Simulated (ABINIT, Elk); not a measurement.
An ABINIT input for a self-consistent single point of TiS₂ (P-3m1, 3 atoms in the cell) (DFT, PBE, plane waves, norm-conserving pseudopotentials (PseudoDojo nc-sr-05 PBE standard)):

```
# TiS2, PseudoDojo nc-sr-05 PBE standard
pp_dirpath "./"
pseudos "Ti.upf, S.upf"
acell 3.3397541118 3.3397541118 5.5825800000 Angstrom
rprim
         0.5000000000   -0.8660254038    0.0000000000
         0.5000000000    0.8660254038    0.0000000000
         0.0000000000    0.0000000000    1.0000000000
natom 3
ntypat 2
znucl 22 16
typat 1 2 2
xred
         0.0000000000    0.0000000000    0.0000000000
         0.3333333333    0.6666666667    0.2500000000
         0.6666666667    0.3333333333    0.7500000000
ecut 1143 eV
occopt 3
tsmear 0.00367493
nband 17
kptopt 1
ngkpt 11 11 6
nshiftk 1
shiftk 0 0 0
nstep 80
tolvrs 1.0e-12
prtwf 0
prtden 0
```

Give the Elk input for the same structure, mesh, smearing and functional.

This is the input that was run; spellings and numerical settings could be chosen otherwise.

```
tasks
  0

xctype
  20

rmtscf
  0.92

swidth
  0.00367493

maxscl
  100

avec
    3.1556102974   -5.4656773640    0.0000000000
    3.1556102974    5.4656773640    0.0000000000
    0.0000000000    0.0000000000   10.5495472688

sppath
  './'

atoms
  2
  'Ti.in'
  1
  0.0000000000  0.0000000000  0.0000000000    0.0 0.0 0.0
  'S.in'
  2
  0.3333333333  0.6666666667  0.2500000000    0.0 0.0 0.0
  0.6666666667  0.3333333333  0.7500000000    0.0 0.0 0.0

ngridk
  11 11 6
```

Basis settings and potentials, where a program has them, do not carry over. This input uses DFT, PBE, all-electron FP-LAPW, Elk's shipped species files, default APW+lo basis.

The starting cell has typed, rounded lattice constants, without a prior relaxation at this level. Its lattice was rescaled by a random factor within 2.5 % of one.
